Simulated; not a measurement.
Start of a relaxation of wurtzite AlN, (10-10) cell, strained to AlN +2.0% (held in plane at the lattice of AlN strained by +2 %):

```yaml
crystal:
  lattice:
    - [3.19283, 0.00000, 0.00000]
    - [0.00000, 5.11852, 0.00000]
    - [0.00000, 0.00000, 5.34585]
  atoms:
    - { symbol: Al, position: [0.00000, 0.00000, 0.00000] }
    - { symbol: N, position: [0.00000, 0.37600, 0.00000] }
    - { symbol: Al, position: [0.50000, 0.50000, 0.16667] }
    - { symbol: N, position: [0.50000, 0.87600, 0.16667] }
    - { symbol: Al, position: [0.50000, 0.00000, 0.50000] }
    - { symbol: N, position: [0.50000, 0.37600, 0.50000] }
    - { symbol: Al, position: [0.00000, 0.50000, 0.66667] }
    - { symbol: N, position: [0.00000, 0.87600, 0.66667] }
```

All values below come from PBE (plane waves to 420 eV, PAW). Scalar-relativistic, without spin–orbit coupling. Its k-point mesh 10×6×6, Fermi–Dirac width 0.01 eV.

Held fixed: cell quantities a, b, angles; free forces relaxed under 0.01 eV/Å.

Q: What does it relax into, and how much energy is released?

A: The energy falls by 0.017 eV, and the end has space group Cmc2_1, which the start had and the run cannot lower.

```yaml
crystal:
  lattice:
    - [3.19283, 0.00000, 0.00000]
    - [0.00000, 5.11852, 0.00000]
    - [0.00000, 0.00000, 5.35880]
  atoms:
    - { symbol: Al, position: [0.00000, 0.99854, 0.00078] }
    - { symbol: N, position: [0.00000, 0.37746, 0.00300] }
    - { symbol: Al, position: [0.50000, 0.49854, 0.16589] }
    - { symbol: N, position: [0.50000, 0.87746, 0.16367] }
    - { symbol: Al, position: [0.50000, 0.99854, 0.50078] }
    - { symbol: N, position: [0.50000, 0.37746, 0.50300] }
    - { symbol: Al, position: [0.00000, 0.49854, 0.66589] }
    - { symbol: N, position: [0.00000, 0.87746, 0.66367] }
```
